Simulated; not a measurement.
Consider a (001) superlattice of 6 double layers of BeSe and 6 of CuCl (both in the zinc blende type), in-plane lattice that of BeSe; at each interface one plane holds the two anions half and half, in a 2x1 pattern; the cell holds Cl12Se12Be12Cu12.

All values below come from PBE (plane waves to 420 eV, PAW). No spin–orbit coupling; PBE gaps are too small against experiment. Its k-point mesh 3×7×1, Fermi–Dirac width 0.01 eV.

Problem. Predict its period and gap.

Solution. 
| Quantity | Result |
|---|---|
| period | 33.13 Å |
| in-plane lattice vector | 7.323 Å |
| PBE gap of the superlattice over the mesh and listed points off it | 0.11 eV |
